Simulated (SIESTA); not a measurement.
**Worked example: self-consistent single point of NaCuO2 (C2/m, 4 atoms in the cell) in SIESTA**

Computed with GGA PBEsol, numerical atomic orbitals TZP, PseudoDojo PBEsol standard norm-conserving potentials (rewritten from UPF to PSML) in SIESTA.

The input file:

```
# files in the folder: Na.psml Cu.psml O.psml (PseudoDojo PBEsol standard)
SystemName  NaCuO2
SystemLabel NaCuO2

NumberOfAtoms                4
NumberOfSpecies              3
%block ChemicalSpeciesLabel
  1 11 Na
  2 29 Cu
  3 8 O
%endblock ChemicalSpeciesLabel
LatticeConstant              1.0 Bohr
%block LatticeVectors
     5.964963976   -2.571236954    0.000000000
     5.964963976    2.571236954    0.000000000
    -5.763211146    0.000000000    9.803778192
%endblock LatticeVectors
AtomicCoordinatesFormat      Ang
%block AtomicCoordinatesAndAtomicSpecies
    -1.524880000    0.000000000    2.593968000  1
     0.000000000    0.000000000    0.000000000  2
     2.896908425   -0.000000000    1.183056925  3
     0.366377575    0.000000000    4.004879075  3
%endblock AtomicCoordinatesAndAtomicSpecies

XC.functional                GGA
XC.authors                   PBEsol
PAO.BasisSize                TZP
PAO.EnergyShift              0.01 Ry
MeshCutoff                   350 Ry
%block kgrid.MonkhorstPack
   11   0   0  0.0
    0  11   0  0.0
    0   0   5  0.0
%endblock kgrid.MonkhorstPack
OccupationFunction           FD
ElectronicTemperature        116.05 K

MaxSCFIterations             150
SCF.Mixer.Method             Broyden
SCF.Mixer.Weight             0.25
SCF.Mixer.History            8
SCF.DM.Tolerance             1.0E-05
Diag.ParallelOverK           true
WriteForces                  true
Charge.Mulliken              end
```

Log, with long lists cut:

```
reinit: Reading from file input.fdf

reinit: System Name: NaCuO2
reinit: System Label: NaCuO2

coor:   Atomic-coordinates input format  =     Cartesian coordinates
coor:                                          (in Angstroms)

siesta: Atomic coordinates (Bohr) and species
siesta:     -2.88161   0.00000   4.90189  1        1
siesta:      0.00000   0.00000   0.00000  2        2
siesta:      5.47436  -0.00000   2.23565  3        3
siesta:      0.69235   0.00000   7.56812  3        4

siesta: System type = bulk

initatomlists: Number of atoms, orbitals, and projectors:      4    69    52

siesta: ******************** Simulation parameters ****************************
redata: Spin configuration                          = none
redata: Time-Reversal Symmetry                      = T
redata: Number of Atomic Species                    =        3
redata: Mesh Cutoff                                 =   350.0000 Ry
redata: Net charge of the system                    =     0.0000 |e|
redata: Min. number of SCF Iter                     =        0
redata: Max. number of SCF Iter                     =      150
redata: SCF convergence failure will abort job
redata: SCF mix quantity                            = Hamiltonian
redata: Mix DM or H after convergence               =   F
redata: Recompute H after scf cycle                 =   F
redata: Mix DM in first SCF step                    =   T
redata: No kicks to SCF
redata: DM Mixing Weight for Kicks                  =     0.5000
redata: Require Harris convergence for SCF          =   F
redata: Harris energy tolerance for SCF             =     0.000100 eV
redata: Require DM convergence for SCF              =   T
redata: DM tolerance for SCF                        =     0.000010
redata: Require EDM convergence for SCF             =   F
redata: EDM tolerance for SCF                       =     0.001000 eV
redata: Require H convergence for SCF               =   T
   [... lines left out ...]
diag: Parallel distribution                         =     1 x     1
diag: Used triangular part                          = Lower
diag: Absolute tolerance                            =  0.100E-15
diag: Orthogonalization factor                      =  0.100E-05
diag: Memory factor                                 =  1.0000

superc: Internal auxiliary supercell:     9 x     9 x     5  =     405
superc: Number of atoms, orbitals, and projectors:   1620  27945  21060

                        Single-point calculation

superc: Internal auxiliary supercell:     9 x     9 x     5  =     405
superc: Number of atoms, orbitals, and projectors:   1620  27945  21060

outcell: Unit cell vectors (Ang):
        3.156523   -1.360640    0.000000
        3.156523    1.360640    0.000000
       -3.049760    0.000000    5.187936

outcell: Cell vector modules (Ang)   :    3.437292    3.437292    6.017949
outcell: Cell angles (23,13,12) (deg):    117.7349    117.7349     46.6376
outcell: Cell volume (Ang**3)        :     44.5632
new_DM -- step:     1
Initializing Density Matrix...

Attempting to read DM from file... Failed...
DM filled with atomic data:

InitMesh: MESH = 32 x 32 x 64 = 65536
InitMesh: Mesh cutoff (required, used) =   350.000   382.201 Ry

stepf: Fermi-Dirac step function
        iscf     Eharris(eV)        E_KS(eV)     FreeEng(eV)     dDmax    Ef(eV) dHmax(eV)
   scf:    1    -6849.700969    -7150.347166    -7150.348557  4.174546  1.839422 84.381814
   scf:    2    -7202.243726    -7275.966267    -7275.966625  2.824517 -5.926688 28.536584
   scf:    3    -7298.065609    -7290.031825    -7290.031825  0.449367 -6.102157  8.957014
   scf:    4    -7291.936366    -7291.244711    -7291.244711  0.086431 -5.840390  3.342900
   scf:    5    -7291.387096    -7291.339439    -7291.339439  0.064313 -5.403179  1.221727
   scf:    6    -7291.350839    -7291.390763    -7291.390763  0.025278 -5.389666  0.797447
   [... 5 lines left out ...]
   scf:   12    -7291.402749    -7291.402749    -7291.402749  0.000198 -5.455427  0.000619
   scf:   13    -7291.402749    -7291.402749    -7291.402749  0.000024 -5.455415  0.000398
   scf:   14    -7291.402749    -7291.402749    -7291.402749  0.000017 -5.455410  0.000266
   scf:   15    -7291.402749    -7291.402749    -7291.402749  0.000010 -5.455409  0.000184
   scf:   16    -7291.402749    -7291.402749    -7291.402749  0.000007 -5.455411  0.000134
SCF Convergence by DM+H criterion
max |DM_out - DM_in|         :     0.0000068263
max |H_out - H_in|      (eV) :     0.0001340989
SCF cycle converged after 16 iterations

Using DM_out to compute the final energy and forces

siesta: E_KS(eV) =            -7291.4027

siesta: E_KS - E_eggbox =     -7291.4027

siesta: Atomic forces (eV/Ang):
     1   -0.000000   -0.000000   -0.000000
     2   -0.000000    0.000000   -0.000000
     3   -0.058866   -0.000000    0.387849
     4    0.058866    0.000000   -0.387849
   Tot   -0.000000    0.000000    0.000000
   Max    0.387849
   Res    0.160152    sqrt( Sum f_i^2 / 3N )
   Max    0.387849    constrained

Stress tensor Voigt[x,y,z,yz,xz,xy] (kbar):       11.03      -32.11      -15.64       -0.00       15.39        0.00
(Free)E + p*V (eV/cell)    -7291.0623
Target enthalpy (eV/cell)    -7291.4027

siesta: Program's energy decomposition (eV):
siesta: Ebs     =     -1236.026326
siesta: Eions   =      9124.166188
siesta: Ena     =       549.052138
siesta: Ekin    =      3706.159640
siesta: Enl     =     -1442.969338
siesta: Eso     =         0.000000
siesta: Edftu   =         0.000000
siesta: DEna    =        49.666036
siesta: DUscf   =         5.493992
siesta: DUext   =         0.000000
siesta: Ex      =      -973.069199
siesta: Ec      =       -61.569830
siesta: Exc     =     -1034.639029
siesta: Eharris =     -7291.402749
siesta: Etot    =     -7291.402749
siesta: FreeEng =     -7291.402749

siesta: Atomic forces (eV/Ang):
siesta:      1   -0.000000   -0.000000   -0.000000
siesta:      2   -0.000000    0.000000   -0.000000
siesta:      3   -0.058866   -0.000000    0.387849
siesta:      4    0.058866    0.000000   -0.387849
siesta: ----------------------------------------
siesta:    Tot   -0.000000    0.000000    0.000000

siesta: Stress tensor (static) (eV/Ang**3):
siesta:     0.006883    0.000000    0.009606
siesta:     0.000000   -0.020039    0.000000
siesta:     0.009607   -0.000000   -0.009761

siesta: Cell volume =         44.563244 Ang**3

siesta: Pressure (static):
siesta:                Solid            Molecule  Units
   [... lines left out ...]
siesta:          12.23912861         27.14042553  kBar
   [... lines left out ...]
              0.216   0.151

Species: Cu
Atom  Qatom  Qorb
               3s      4s      4s      4s      3py     3pz     3px     4py
               4pz     4px     3dxy    3dyz    3dz2    3dxz    3dx2-y2 3dxy
               3dyz    3dz2    3dxz    3dx2-y2 3dxy    3dyz    3dz2    3dxz
               3dx2-y2
   2 18.286   1.945   0.399  -0.285   0.248   1.997   1.996   2.003   0.272
              0.329   0.259   1.578   0.819   1.552   1.606   1.497   0.157

              0.027   0.165   0.168   0.099   0.223   0.443   0.259   0.210

              0.321

Species: O
Atom  Qatom  Qorb
               2s      2s      2s      2py     2pz     2px     2py     2pz
               2px     2py     2pz     2px     3Pdxy   3Pdyz   3Pdz2   3Pdxz
               3Pdx2-y2
   3  6.437   1.393  -0.171   0.489   1.236   1.480   1.696  -0.356  -0.369
             -0.310   0.564   0.400   0.345   0.007   0.011   0.008   0.006

              0.007
   4  6.437   1.393  -0.171   0.489   1.236   1.480   1.696  -0.356  -0.369
             -0.310   0.564   0.400   0.345   0.007   0.011   0.008   0.006

              0.007

mulliken: Qtot =       40.000

Mulliken Atomic Populations:
Atom #   charge [q] valence [e]  Species
     1     0.159491    8.840509  Na
     2     0.714092   18.285908  Cu
     3    -0.436791    6.436791  O
     4    -0.436791    6.436791  O
 Total     0.000000
```

The run converged in 16 iterations.

The starting cell comes from a database of computed structures (which also holds hypothetical and non-ambient phases and stackings), without a prior relaxation at this level. Its lattice was rescaled by a random factor within 2.5 % of one. Values carry the incompleteness of an atom-centred basis.

Cost on one core of a shared machine: roughly 60 s.
